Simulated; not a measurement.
Input and output of a dielectric-response calculation for Ba2CuClO2 (R-3m, 6 atoms in the cell).

Computed with LDA (PW92), default PAW files made with PBE (plane waves).

```yaml
crystal:
  lattice:
    - [2.15433, 1.24381, 9.56049]
    - [-2.15433, 1.24381, 9.56049]
    - [0.00000, -2.48761, 9.56049]
  atoms:
    - { symbol: Ba, position: [0.25487, 0.25487, 0.25487] }
    - { symbol: Ba, position: [0.74513, 0.74513, 0.74513] }
    - { symbol: Cu, position: [0.50000, 0.50000, 0.50000] }
    - { symbol: Cl, position: [0.00000, 0.00000, 0.00000] }
    - { symbol: O, position: [0.43698, 0.43698, 0.43698] }
    - { symbol: O, position: [0.56302, 0.56302, 0.56302] }
```

Reference input (self-consistent single point, DFT, LDA (PW92), plane waves, default PAW files made with PBE): basis.ecutwfc = 30.9 Ry; kpoints.mp_grid.grid = 7 7 7; hamiltonian.xc = lda; hamiltonian.pseudopotentials = {kind: paw} (the program's default PAW files); scf.occupations.method = fixed. This run's input differs from it in these lines:

Input:
```diff
@@ -17,3 +17,3 @@
   mp_grid:
-    grid: [7, 7, 7]
+    grid: [5, 5, 5]
 hamiltonian:
@@ -25,6 +25,3 @@
     method: fixed
-output:
-  forces: true
-  eigenvalues: true
-  stress: true
+dielectric: {}
```

Output, abridged:

```
SCF iter   1: F=—  HF=-20277.252342 eV  |F-HF|=—  |Δ(HF+E_count)|=         —  Δρ=1.18e-2  dr2=1.96e-1  ethr=1.77e-3  ⟨swp⟩=4.9  Hψ=5528  notcnv=0  defer=131
all-band conjugate gradients solve this SCF's bands
preconditioner: auto → Resta (q_TF=auto, 2.319 Å⁻¹)
SCF iter   2: F=—  HF=-20277.222248 eV  |F-HF|=—  |Δ(HF+E_count)|=   3.01e-2  Δρ=7.75e-3  dr2=6.13e-2  ethr=3.37e-4  ⟨swp⟩=2.9  Hψ=2797  notcnv=0  defer=152
   [... lines left out ...]
SCF iter  10: F=—  HF=-20277.207299 eV  |F-HF|=—  |Δ(HF+E_count)|=  9.93e-10  Δρ=8.76e-7  dr2=7.89e-10  ethr=8.64e-12  ⟨swp⟩=2.3  Hψ=2500  notcnv=0  defer=58
SCF iter  11: F=—  HF=-20277.207299 eV  |F-HF|=—  |Δ(HF+E_count)|=  5.09e-11  Δρ=7.53e-7  dr2=6.63e-10  ethr=1.36e-12  ⟨swp⟩=2.1  Hψ=2450  notcnv=0  defer=58
SCF iter  12: F=—  HF=-20277.207299 eV  |F-HF|=—  |Δ(HF+E_count)|=  7.64e-11  Δρ=3.59e-7  dr2=1.59e-10  ethr=1.14e-12  ⟨swp⟩=2.1  Hψ=2301  notcnv=0  defer=58
SCF iter  13: F=-20277.207299 eV  HF=-20277.207299 eV  |F-HF|=7.28e-12  |Δ(HF+E_count)|=  2.18e-11  Δρ=4.37e-8  dr2=5.29e-12  ethr=1.00e-12  ⟨swp⟩=12.2  Hψ=6024  notcnv=0
SCF 1 converged in 13 iterations: F = -20277.207299 eV  dr2 = 5.29e-12
DFPT response loops at Γ: preconditioner auto → Resta (q_TF=auto, 2.319 Å⁻¹)  ε∞=5.3 (no band partly filled) …
── the response to a field inside a basis, on 6×6×6 k-points: an SCF that follows is theirs, and a resumed run solves both again ──
Crystal: 6 atoms, lattice volume = 153.708 Å³
Bands: 30, of which v1, the nominal top of the filled ones, is band 29 counted from 1 (28 counted from 0)
k-points: 28 of 216
Initial density: handed on by an earlier stage of this run
Initial wavefunctions: pseudopotential atomic-orbital guess (no wavefunctions were taken with the density)
Eigensolver: Dense (28 Hₖ)
   [... lines left out ...]
Free energy (F): -20277.207299 eV
Fermi energy:    5.870496 eV
   [... lines left out ...]
         0.00000   -0.00000   -2.02154
    site 5:
        -1.87624    0.00000    0.00000
        -0.00000   -1.87624   -0.00000
         0.00000   -0.00000   -2.02154
  Z* charge neutrality: 4.032e-3 e pre-enforcement
  solved inside a basis spanned on kpoints, on 6×6×6 k-points, its susceptibility summed on 10×10×10: ε∞ is read to err by 1.2e-2, Z* by 2.1e-2 e (field_mesh …
```

The ground state converged in 13 iterations; with the second SCF, on the response's own k-points, the run took 18.

Summary of the result:
Free energy E − TS (on the zero of these files): -20277.2073 eV
Top of the valence band (on the code's own zero): 5.87 eV
Gap on the k-point mesh: 2.17 eV
ε∞ with the ions clamped, solved on 6×6×6 k-points with the susceptibility summed on 10×10×10 (xx, yy, zz): 3.77, 3.77, 3.49
Born charges from the same response (mean of the diagonal, e): Ba 2.61, Ba 2.61, Cu -0.01 (strongly anisotropic: -0.66 for xx and yy, 1.29 for zz), Cl -1.37, O -1.92, O -1.92

The starting cell comes from a database of computed structures (which also holds hypothetical and non-ambient phases and stackings), without a prior relaxation at this level. Its lattice was rescaled by up to half a per cent.

Cost on one core of a shared machine: roughly 6 min.
